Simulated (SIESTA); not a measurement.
How a calculation on a sheet of TiSe2 (3 atoms in the cell) responds to its settings

```xyz
3
Lattice="3.6160 0.0000 0.0000 -1.8080 3.1316 0.0000 0.0000 0.0000 16.9400" Properties=species:S:1:pos:R:3 pbc="T T T"
Ti     0.0000     0.0000     8.4700
Se     0.0000     2.0877     9.9400
Se     1.8080     1.0439     7.0000
```

Base run A: GGA PBE, numerical atomic orbitals TZP, PseudoDojo PBE standard norm-conserving potentials (rewritten from UPF to PSML) (SIESTA), self-consistent single point.

Its settings: XC.functional = GGA; XC.authors = PBE; potentials = PseudoDojo PBE standard; PAO.BasisSize = TZP; PAO.EnergyShift = 0.005 Ry; MeshCutoff = 300 Ry; kgrid.MonkhorstPack = 7 7 1; OccupationFunction = FD; ElectronicTemperature = 0.05 eV; MaxSCFIterations = 150; SCF.Mixer.Method = Pulay; SCF.Mixer.Weight = 0.2; SCF.Mixer.History = 6; SCF.DM.Tolerance = 1.0E-04.

The starting cell was generated: these elements placed on a structure prototype, without a prior relaxation; it need not be a known phase or ordering of this composition. Spin polarisation is off, so a magnetic state, if there is one, cannot be reached. Values carry the incompleteness of an atom-centred basis.

A dash stands where there is no value to compare (another energy zero or no entropy term, no result, no spin, no clean gap, or a mesh too coarse for one). 

Run A gave: largest force (eV/Å) 0.631.

Runs:
- B: DFTU.ProjectorGenerationMethod: default → 2; DFTU.CutoffNorm: default → 0.9; DFTU.FirstIteration: default → true; DFTU.proj: default → [Ti 1, n=3 2, 1.00 0.00, 0.00 0.00] [GGA PBE+U]
- C: DFTU.ProjectorGenerationMethod: default → 2; DFTU.CutoffNorm: default → 0.9; DFTU.FirstIteration: default → true; DFTU.proj: default → [Ti 1, n=3 2, 2.00 0.00, 0.00 0.00] [GGA PBE+U]
- D: DFTU.ProjectorGenerationMethod: default → 2; DFTU.CutoffNorm: default → 0.9; DFTU.FirstIteration: default → true; DFTU.proj: default → [Ti 1, n=3 2, 3.00 0.00, 0.00 0.00] [GGA PBE+U]
- E: DFTU.ProjectorGenerationMethod: default → 2; DFTU.CutoffNorm: default → 0.9; DFTU.FirstIteration: default → true; DFTU.proj: default → [Ti 1, n=3 2, 4.00 0.00, 0.00 0.00] [GGA PBE+U]
- F: DFTU.ProjectorGenerationMethod: default → 2; DFTU.CutoffNorm: default → 0.9; DFTU.FirstIteration: default → true; DFTU.proj: default → [Ti 1, n=3 2, 5.00 0.00, 0.00 0.00] [GGA PBE+U]
- G: DFTU.ProjectorGenerationMethod: default → 2; DFTU.CutoffNorm: default → 0.9; DFTU.FirstIteration: default → true; DFTU.proj: default → [Ti 1, n=3 2, 6.00 0.00, 0.00 0.00] [GGA PBE+U]
- H: DFTU.ProjectorGenerationMethod: default → 2; DFTU.CutoffNorm: default → 0.9; DFTU.FirstIteration: default → true; DFTU.proj: default → [Ti 1, n=3 2, 7.00 0.00, 0.00 0.00] [GGA PBE+U]
- I: DFTU.ProjectorGenerationMethod: default → 2; DFTU.CutoffNorm: default → 0.9; DFTU.FirstIteration: default → true; DFTU.proj: default → [Ti 1, n=3 2, 8.00 0.00, 0.00 0.00] [GGA PBE+U]

What does run G change against A?

The largest force goes from 0.631 to 1.027 eV/Å and a clean gap of 0.78 eV is found on the mesh, where there was none.

What does run C change against A?

The largest force goes from 0.631 to 0.746 eV/Å.

```tsv
run	largest force (eV/Å)	gap on the mesh (eV)	Hubbard energy (eV/atom)
A	0.631	–	–
B	0.695	–	0.269
C	0.746	–	0.522
D	0.798	0.206	0.757
E	0.866	0.370	0.974
F	0.946	0.565	1.176
G	1.027	0.781	1.365
H	1.106	1.010	1.542
I	1.182	1.245	1.709
```
